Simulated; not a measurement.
(InP)2/(InAs)6 zinc blende (001) superlattice on InP

A (001) superlattice of 2 double layers of InP and 6 of InAs (both in the zinc blende type), in-plane lattice that of InP; the cell holds In8P2As6.

Level of theory: PBE (plane waves to 420 eV, PAW). Spin–orbit coupling is left out; PBE gaps are too small against experiment. Its k-point mesh 7×7×2, Fermi–Dirac width 0.01 eV.

- period: 25.22 Å
- in-plane lattice vector: 4.215 Å
- strain of bulk InAs held on this lattice, in plane and along the normal: -3.66 %, then +3.74 %
- PBE gap of the superlattice over the mesh and listed points off it: under 0.05 eV

```yaml
crystal:
  lattice:
    - [4.21475, 0.00000, 0.00000]
    - [0.00000, 4.21475, 0.00000]
    - [0.00000, 0.00000, 25.21674]
  atoms:
    - { symbol: In, position: [0.00000, 0.00000, 0.00060] }
    - { symbol: P, position: [0.50000, 0.00000, 0.05987] }
    - { symbol: In, position: [0.50000, 0.50000, 0.11914] }
    - { symbol: P, position: [0.00000, 0.50000, 0.17841] }
    - { symbol: In, position: [0.00000, 0.00000, 0.23768] }
    - { symbol: As, position: [0.50000, 0.00000, 0.30119] }
    - { symbol: In, position: [0.50000, 0.50000, 0.36465] }
    - { symbol: As, position: [0.00000, 0.50000, 0.42828] }
    - { symbol: In, position: [0.00000, 0.00000, 0.49188] }
    - { symbol: As, position: [0.50000, 0.00000, 0.55551] }
    - { symbol: In, position: [0.50000, 0.50000, 0.61914] }
    - { symbol: As, position: [0.00000, 0.50000, 0.68276] }
    - { symbol: In, position: [0.00000, 0.00000, 0.74640] }
    - { symbol: As, position: [0.50000, 0.00000, 0.81000] }
    - { symbol: In, position: [0.50000, 0.50000, 0.87362] }
    - { symbol: As, position: [0.00000, 0.50000, 0.93709] }
```
